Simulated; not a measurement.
Take ZrN in the rock salt structure (space group Fm-3m, No. 225; relaxed with 0.1 eV smearing) as the base.

```
CELL_PARAMETERS angstrom
      0.00000     2.29340     2.29340
      2.29340     0.00000     2.29340
      2.29340     2.29340     0.00000
ATOMIC_POSITIONS crystal
  N  0.00000 0.00000 0.00000
  Zr 0.50000 0.50000 0.50000
```

Cartesian axes are those of the cell as printed.

The values are results of r2SCAN, no spin-orbit coupling, earlier PAW set, not measurements.

For the base:

| Item | Value |
|---|---|
| Shortest interatomic distance | 229.3 pm |

The change: the symmetric strain tensor [-0.0114 0.0052 0.0097; 0.0052 -0.0188 0.0089; 0.0097 0.0089 0.0047]; the atoms relax in the strained cell.

Task: What does the calculation give for the energy relative to the base after the change?

Result: The energy increases by 16 meV/atom.

Task: Estimate the effect on the shortest interatomic distance.

Result: The shortest interatomic distance falls by 4.3 pm, from 229.3 pm to 225.0 pm.

Task: What happens to the stress?

Result: The stress (xx, yy, zz, yz, xz, xy; compression positive) amounts to (8.7, 12.6, 1.1, -2.4, -2.6, -1.5) GPa.

No phonon test of stability was made. The final runs are not spin-polarised. An odd electron count without spin: ZrN.
